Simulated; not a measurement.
Consider Mg$_{2}$Si (space group Fm-3m, No. 225; a = 6.340 Å).

Level of theory: r2SCAN (PAW; 500 eV plane waves; spin-orbit coupling left out), earlier PAW set.

Before the change:

The gap character is indirect, Γ → X and the gap between the host's bands comes out as 0.45 eV.

Modification: electron doping at 7.0×10^21 cm⁻³ (0.446 per cell), with a uniform compensating background at fixed cell and a 300 K Fermi–Dirac width.

### Question
Estimate the effect on the gap character.

### Answer
The gap character remains indirect, Γ → X.

### Question
What happens to the Fermi level from band edge?

### Answer
The Fermi level relative to the doped band's edge (positive inside the band; to 0.05 eV) amounts to +1.05 eV.

### Question
How does this affect the gap between the host's bands?

### Answer
The gap between the host's bands falls by 0.08 eV, from 0.45 eV to 0.37 eV.

Charged cell with a jellium background: band edges are those of the host's band count, energies are not comparable with the neutral cell, and many-body gap narrowing is missing. Stability against distortions was not tested.
